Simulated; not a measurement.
A geometry from early in the relaxation of a constructed model of the (000-1) surface of 4H silicon carbide, C-terminated, (√3x√3)R30° Pb adatom at T4 (bottom of the slab: 3 H on 3 bottom sites).

Host crystal: 4H silicon carbide, with a band gap (PBE, scalar-relativistic without spin-orbit coupling).

```yaml
crystal:
  lattice:
    - [4.64113, 2.67956, 0.00000]
    - [-4.64113, 2.67956, 0.00000]
    - [0.00000, 0.00000, 28.00000]
  atoms:
    - { symbol: Si, position: [0.00000, 0.33333, 0.34308] }
    - { symbol: Si, position: [0.33333, 0.00000, 0.34308] }
    - { symbol: Si, position: [0.66667, 0.66667, 0.34308] }
    - { symbol: C, position: [0.00000, 0.00000, 0.36573] }
    - { symbol: C, position: [0.33333, 0.66667, 0.36573] }
    - { symbol: C, position: [0.66667, 0.33333, 0.36573] }
    - { symbol: Si, position: [0.00000, 0.00000, 0.43354] }
    - { symbol: Si, position: [0.33333, 0.66667, 0.43354] }
    - { symbol: Si, position: [0.66667, 0.33333, 0.43354] }
    - { symbol: C, position: [0.00000, 0.66667, 0.45594] }
    - { symbol: C, position: [0.33333, 0.33333, 0.45594] }
    - { symbol: C, position: [0.66667, 0.00000, 0.45594] }
    - { symbol: Si, position: [0.00000, 0.66667, 0.52396] }
    - { symbol: Si, position: [0.33333, 0.33333, 0.52396] }
    - { symbol: Si, position: [0.66667, 0.00000, 0.52396] }
    - { symbol: C, position: [0.00000, 0.00000, 0.54661] }
    - { symbol: C, position: [0.33333, 0.66667, 0.54661] }
    - { symbol: C, position: [0.66667, 0.33333, 0.54661] }
    - { symbol: Si, position: [0.00000, 0.00000, 0.61442] }
    - { symbol: Si, position: [0.33333, 0.66667, 0.61442] }
    - { symbol: Si, position: [0.66667, 0.33333, 0.61442] }
    - { symbol: C, position: [0.00000, 0.33333, 0.63682] }
    - { symbol: C, position: [0.33333, 0.00000, 0.63682] }
    - { symbol: C, position: [0.66667, 0.66667, 0.63682] }
    - { symbol: H, position: [0.00000, 0.33333, 0.29022] }
    - { symbol: H, position: [0.33333, 0.00000, 0.29022] }
    - { symbol: H, position: [0.66667, 0.66667, 0.29022] }
    - { symbol: Pb, position: [0.00000, 0.00000, 0.70978] }
```

Set-up: 28 atoms, 11.7 Å thick at the start with caps and adatoms (thin: gaps and levels are the slab's own); mesh 6x6x1; 0.025 eV smearing; dipole correction on; one frame; start symmetry kept, larger cells not searched; spin-polarised, no spin-orbit, no U.

Task: Which of the free atoms feel forces over three tenths of the largest in PBE, and what are they? Held atoms (counted from 1): 1, 2, 3, 4, 5, 6.

Result: 

| atom | Fx (eV/Å) | Fy | Fz |
|---|---|---|---|
| Si20 | 0.00 | 0.00 | 1.86 |
| Si21 | 0.00 | 0.00 | 1.86 |
| Pb28 | 0.00 | 0.00 | -1.14 |
| C22 | 0.66 | -0.38 | -0.37 |
| C23 | -0.66 | -0.38 | -0.37 |
| C24 | 0.00 | 0.77 | -0.37 |
| C16 | 0.00 | 0.00 | -0.72 |
